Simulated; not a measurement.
Reference: TiO2 (I4_1/amd), PBEsol, rigid bands (plane waves, PAW, scalar-relativistic); axes and stresses refer to this cell.

```
CELL_PARAMETERS angstrom
     -1.88479     1.88479     4.77659
      1.88479    -1.88479     4.77659
      1.88479     1.88479    -4.77659
ATOMIC_POSITIONS crystal
  Ti 0.00000 0.00000 0.00000
  Ti 0.75000 0.25000 0.50000
  O  0.95751 0.45751 0.50000
  O  0.20751 0.20751 0.00000
  O  0.79249 0.79249 0.00000
  O  0.54249 0.04249 0.50000
```

The Seebeck coefficient, p-type 1e19 cm⁻³ is 477 μV/K. The Seebeck coefficient, n-type 1e19 cm⁻³ comes out as -279 μV/K. The electron mass along x comes out as 0.42 mₑ.

Change: uniaxial stress zz = -3 GPa (compression positive). What happens to Seebeck coefficient, p-type 1e19 cm⁻³, Seebeck coefficient, n-type 1e19 cm⁻³, electron mass along x?

Seebeck coefficient, p-type 1e19 cm⁻³ grows to 508 μV/K; Seebeck coefficient, n-type 1e19 cm⁻³ moves little, to -286 μV/K; electron mass along x goes up to 0.44 mₑ.

Change: uniaxial stress zz = 3 GPa (compression positive). What happens to Seebeck coefficient, p-type 1e19 cm⁻³, Seebeck coefficient, n-type 1e19 cm⁻³, electron mass along x?

Seebeck coefficient, p-type 1e19 cm⁻³ moves little, to 466 μV/K; Seebeck coefficient, n-type 1e19 cm⁻³ moves little, to -273 μV/K; electron mass along x falls to 0.40 mₑ.

Masses are for dilute carriers at 300 K, harmonic means over directions unless an axis is named. Seebeck coefficients are for the stated density at 300 K, with one relaxation time for all states and whether or not that doping can be reached. Spin-orbit coupling is left out unless a row names it. Stresses and pressures are the targets of the relaxation.  The structure type is held under load, also where the real crystal would transform.

TiO2 (I4_1/amd) is not the form stable at room temperature and pressure; it is a metastable, high-pressure, high- or low-temperature or hypothetical form.
